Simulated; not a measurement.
Start of a relaxation of BAs 10H (hchhhhhchh) (a stacking that need not occur in nature):

```yaml
crystal:
  lattice:
    - [3.40081, 0.00000, 0.00000]
    - [-1.70040, 2.94519, 0.00000]
    - [0.00000, 0.00000, 27.76748]
  atoms:
    - { symbol: B, position: [0.00000, 0.00000, 0.00000] }
    - { symbol: As, position: [0.00000, 0.00000, 0.07500] }
    - { symbol: B, position: [0.66667, 0.33333, 0.10000] }
    - { symbol: As, position: [0.66667, 0.33333, 0.17500] }
    - { symbol: B, position: [0.33333, 0.66667, 0.20000] }
    - { symbol: As, position: [0.33333, 0.66667, 0.27500] }
    - { symbol: B, position: [0.66667, 0.33333, 0.30000] }
    - { symbol: As, position: [0.66667, 0.33333, 0.37500] }
    - { symbol: B, position: [0.33333, 0.66667, 0.40000] }
    - { symbol: As, position: [0.33333, 0.66667, 0.47500] }
    - { symbol: B, position: [0.66667, 0.33333, 0.50000] }
    - { symbol: As, position: [0.66667, 0.33333, 0.57500] }
    - { symbol: B, position: [0.33333, 0.66667, 0.60000] }
    - { symbol: As, position: [0.33333, 0.66667, 0.67500] }
    - { symbol: B, position: [0.66667, 0.33333, 0.70000] }
    - { symbol: As, position: [0.66667, 0.33333, 0.77500] }
    - { symbol: B, position: [0.00000, 0.00000, 0.80000] }
    - { symbol: As, position: [0.00000, 0.00000, 0.87500] }
    - { symbol: B, position: [0.66667, 0.33333, 0.90000] }
    - { symbol: As, position: [0.66667, 0.33333, 0.97500] }
```

The numbers are results of PBE (plane waves to 420 eV, PAW), not measurements. Spin–orbit coupling is left out. Its k-point mesh 9×9×2, Fermi–Dirac width 0.01 eV.

Held fixed: nothing of the cell; free forces relaxed under 0.01 eV/Å.

### Question
What does it relax into, and how much energy is released?

### Answer
The energy falls by 0.026 eV, and the end has space group P3m1, which the start had and the run cannot lower.

```yaml
crystal:
  lattice:
    - [3.38716, 0.00000, 0.00000]
    - [-1.69358, 2.93337, 0.00000]
    - [0.00000, 0.00000, 27.95101]
  atoms:
    - { symbol: B, position: [0.00000, 0.00000, 0.00014] }
    - { symbol: As, position: [0.00000, 0.00000, 0.07520] }
    - { symbol: B, position: [0.66667, 0.33333, 0.10028] }
    - { symbol: As, position: [0.66667, 0.33333, 0.17460] }
    - { symbol: B, position: [0.33333, 0.66667, 0.19957] }
    - { symbol: As, position: [0.33333, 0.66667, 0.27468] }
    - { symbol: B, position: [0.66667, 0.33333, 0.29984] }
    - { symbol: As, position: [0.66667, 0.33333, 0.37483] }
    - { symbol: B, position: [0.33333, 0.66667, 0.40000] }
    - { symbol: As, position: [0.33333, 0.66667, 0.47500] }
    - { symbol: B, position: [0.66667, 0.33333, 0.50017] }
    - { symbol: As, position: [0.66667, 0.33333, 0.57517] }
    - { symbol: B, position: [0.33333, 0.66667, 0.60031] }
    - { symbol: As, position: [0.33333, 0.66667, 0.67537] }
    - { symbol: B, position: [0.66667, 0.33333, 0.70045] }
    - { symbol: As, position: [0.66667, 0.33333, 0.77477] }
    - { symbol: B, position: [0.00000, 0.00000, 0.79974] }
    - { symbol: As, position: [0.00000, 0.00000, 0.87485] }
    - { symbol: B, position: [0.66667, 0.33333, 0.90001] }
    - { symbol: As, position: [0.66667, 0.33333, 0.97500] }
```
